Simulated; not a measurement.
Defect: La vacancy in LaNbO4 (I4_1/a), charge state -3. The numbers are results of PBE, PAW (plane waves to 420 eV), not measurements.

Cell of 96 host sites held at the relaxed PBE lattice; the Γ point alone; Fermi-Dirac width 0.01 eV, spin-restricted; finite-size errors left in. No zero-point or tunnelling terms. Spin-orbit coupling is left out. The charge state is imposed; whether it is stable for some Fermi level was not computed. Forms of the defect that were not tried may lie lower.

Barriers: single points on a 2×2×2 k-point mesh shifted by half a step at the bands' geometries.

Relaxed starting cell (atoms counted from 1):

```
CELL_PARAMETERS angstrom
     10.86506     0.00000     0.00000
      0.00000    10.86506     0.00000
      0.00000     0.00000    11.73774
ATOMIC_POSITIONS crystal
  La 0.00014 0.50031 0.99981
  La 0.50032 0.00029 0.00060
  La 0.50012 0.50020 0.00020
  La 0.00071 0.24276 0.24330
  La 0.99972 0.75799 0.24326
  La 0.50111 0.25014 0.24876
  La 0.49944 0.75043 0.24873
  Nb 0.24942 0.25034 0.00155
  Nb 0.25037 0.75105 0.99899
  Nb 0.75006 0.24959 0.99896
  Nb 0.75098 0.75017 0.00103
  Nb 0.25444 0.99934 0.25452
  Nb 0.24829 0.49817 0.25192
  Nb 0.74608 0.00139 0.25471
  Nb 0.75204 0.50255 0.25200
  O  0.08085 0.12210 0.41549
  O  0.07818 0.61990 0.41437
  O  0.58288 0.12514 0.41604
  O  0.57870 0.62326 0.41533
  O  0.14397 0.08862 0.17235
  O  0.12492 0.57512 0.16887
  O  0.62131 0.07818 0.16911
  O  0.62793 0.57898 0.16599
  O  0.42171 0.37735 0.41526
  O  0.41759 0.87535 0.41622
  O  0.92217 0.38099 0.41415
  O  0.91952 0.87868 0.41556
  O  0.37233 0.42156 0.16595
  O  0.37941 0.92246 0.16919
  O  0.87534 0.42575 0.16880
  O  0.85693 0.91259 0.17262
  O  0.17331 0.37212 0.33527
  O  0.16837 0.87831 0.33876
  O  0.67187 0.37841 0.33582
  O  0.66283 0.88035 0.34193
  O  0.37797 0.17233 0.08310
  O  0.37573 0.67155 0.08287
  O  0.85773 0.17958 0.09772
  O  0.87672 0.67004 0.08404
  O  0.33765 0.12017 0.34199
  O  0.32851 0.62230 0.33569
  O  0.83204 0.12259 0.33887
  O  0.82705 0.62877 0.33513
  O  0.12358 0.33084 0.08426
  O  0.14299 0.82140 0.09785
  O  0.62467 0.32902 0.08288
  O  0.62285 0.82827 0.08297
  La 0.25105 0.24750 0.50073
  La 0.24744 0.74947 0.49968
  La 0.75297 0.25124 0.49965
  La 0.74941 0.75315 0.50075
  La 0.24273 0.99985 0.75716
  La 0.24999 0.49938 0.75166
  La 0.75779 0.00084 0.75710
  La 0.75028 0.50115 0.75161
  Nb 0.00026 0.00036 0.50042
  Nb 0.00016 0.50036 0.50315
  Nb 0.50024 0.00030 0.49730
  Nb 0.50015 0.50031 0.50012
  Nb 0.00109 0.25448 0.74564
  Nb 0.99928 0.74622 0.74595
  Nb 0.50235 0.24837 0.74836
  Nb 0.49804 0.75210 0.74863
  O  0.32880 0.37569 0.91760
  O  0.33085 0.87679 0.91615
  O  0.82799 0.37811 0.91736
  O  0.82145 0.85772 0.90233
  O  0.37804 0.32850 0.66472
  O  0.37215 0.82716 0.66523
  O  0.88017 0.33784 0.65834
  O  0.87850 0.83241 0.66148
  O  0.17932 0.14278 0.90271
  O  0.17219 0.62260 0.91746
  O  0.66978 0.12367 0.91619
  O  0.67124 0.62478 0.91735
  O  0.12219 0.16826 0.66152
  O  0.12010 0.66287 0.65856
  O  0.62847 0.17343 0.66508
  O  0.62215 0.67207 0.66471
  O  0.42556 0.12502 0.83155
  O  0.42131 0.62794 0.83443
  O  0.91196 0.14413 0.82800
  O  0.92222 0.62132 0.83128
  O  0.12498 0.41757 0.58432
  O  0.12226 0.91962 0.58497
  O  0.62292 0.42183 0.58513
  O  0.61984 0.92242 0.58613
  O  0.07789 0.37928 0.83115
  O  0.08855 0.85668 0.82810
  O  0.57884 0.37242 0.83439
  O  0.57514 0.87537 0.83176
  O  0.38081 0.07836 0.58621
  O  0.37721 0.57870 0.58501
  O  0.87845 0.08122 0.58510
  O  0.87518 0.58302 0.58421
```
Cell charge -3.

End state 1 differs by these moves (Å; atoms that move under 0.15 Å are left out):

| atom | element | Δx | Δy | Δz |
|---|---|---|---|---|
| 20 | O | -0.17 | -0.08 | -0.08 |
| 31 | O | 0.14 | 0.11 | -0.10 |
| 37 | O | -0.06 | -0.09 | 0.11 |
| 38 | O | 0.23 | -0.06 | -0.15 |
| 45 | O | -0.16 | 0.12 | -0.11 |
| 52 | La | -2.55 | 0.02 | 2.77 |
| 65 | O | 0.08 | -0.21 | 0.07 |
| 67 | O | 0.04 | 0.20 | 0.20 |
| 69 | O | 0.22 | -0.06 | -0.15 |
| 70 | O | -0.06 | -0.09 | 0.11 |
| 72 | O | -0.18 | 0.01 | 0.24 |
| 76 | O | -0.16 | 0.12 | -0.11 |
| 80 | O | 0.04 | 0.20 | 0.19 |
| 82 | O | 0.09 | -0.22 | 0.07 |
| 85 | O | -0.17 | -0.08 | -0.08 |
| 89 | O | -0.19 | 0.01 | 0.23 |
| 92 | O | 0.14 | 0.12 | -0.09 |

Question: Give the forward and backward barriers to end state 1 at the level PBE, PAW.

Answer: forward 2.11 eV, backward 2.11 eV; at the saddle point atom 52 has neighbours 2 O at 2.21, 2 O at 2.50 Å. The saddle point's order was not checked, and it lies on a symmetry element of the cell, where a band can be held.
